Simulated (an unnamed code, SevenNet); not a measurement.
For TaS₂ (P6₃/mmc, No. 194, 6 atoms in the cell; start mp-1072086; a hypothetical stacking of trigonal-prismatic layers, with sulfur directly above sulfur across the gap, unlike the measured 2H phase), the machine-learned potential SevenNet-l3i5 (trained on PBE and PBE+U data) gives:

| Quantity | Value |
|---|---|
| lattice constant a | 3.348 Å |
| c axis length | 17.608 Å |

Q: What does PBE in the unnamed code (plane waves, PAW) give for the same quantities?

A: 
- lattice constant a: 3.341 Å (drops by 0.2 %)
- lattice parameter c: 14.888 Å (drops by 15 %)

Changes are worked out from the printed values.

Unless a cell is named, each level is at its own relaxed cell (SevenNet-l3i5 28.49, PBE 23.99 Å³/atom).

Levels without +SOC leave out spin–orbit coupling, which shifts energies and cells of such heavy elements.

Caveats: PBE has no dispersion term, nor has the PBE data behind SevenNet-l3i5, so the layers hardly bind and c is poorly determined: SevenNet-l3i5 stayed near its start (c = 17.585 Å), while PBE moved far from the same start but has an almost flat energy between c = 14.6 and 15.2 Å; the relaxation could not lower the start's symmetry, so the cell can be a saddle point above a distorted one (SevenNet-l3i5, PBE). The unnamed code's density-functional and Hartree–Fock values are scalar-relativistic unless marked +SOC, with PAW data made under PBE.

A start named mp-… is a Materials Project structure, which need not be a measured phase.

The unnamed code is a quantum-chemistry and plane-wave program.
